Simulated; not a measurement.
AlP (zinc blende), cut as (110) film, 6 layers, bare; geometry relaxed with PBE. The relaxation kept the symmetry of its start, so a lower minimum of less symmetry isn't excluded. The in-plane lattice is held at the bulk value. The smallest surface cell admits no reconstruction. With PBE the gap on the k-mesh of the run is 1.32 eV. k-points: Γ-centred 5×7×1 mesh; occupations: Fermi-Dirac, 0.020 eV; spin polarisation not allowed. Scalar-relativistic, no spin-orbit coupling.

**Question.** What gap does HSE06 run with an electronic-structure code give on the same geometry and mesh?

**Answer.** 2.00 eV, wider by 0.67 eV.
